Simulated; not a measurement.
**Cd under a change: x(Be) = 0.375, 8 atoms, P3m1**

Take Cd in the hcp (Mg type) structure (space group P6_3/mmc, No. 194; a = 3.016 Å, c = 5.819 Å) as the base.

The other end (x = 1) is Be in the hcp (Mg type) structure (space group P6_3/mmc, No. 194): 7.91 Å³/atom, gap zero.

One thing is altered: a fraction x = 0.375 of the Cd sites is given to Be, ordered in a cell of 8 atoms (starting symmetry P3m1) and fully relaxed.

All numbers come from PBE (PAW, scalar-relativistic without spin-orbit coupling). Settings: 18×18×3 k-points, 0.05 eV Fermi–Dirac smearing, for the changed cell.

| quantity | base | changed | shift |
|---|---|---|---|
| volume per atom | 22.92 Å³ | 17.52 Å³ | -5.40 Å³ |
| density | 8.14 g/cm³ | 6.98 g/cm³ | -1.16 g/cm³ |
| shortest interatomic distance | 3.016 Å | 2.239 Å | -0.777 Å |
| band gap | zero | zero | – |
| mixing energy (to 0.01 eV only: unlike meshes or grids) | – | +0.34 eV/atom | – |
| deviation of the volume from the linear (Vegard-type) interpolation | – | +1.3 % | – |

These are small ordered cells, not random alloys; other orderings at the same x differ. Stability against distortions was not tested. Be stays hcp, with a much smaller c/a than Cd. On relaxing from Cd's c/a, the mixed cell shrank along c (21.19 to 18.93 Å) and widened in the plane (2.75 to 2.92 Å), keeping the symmetry P3m1.
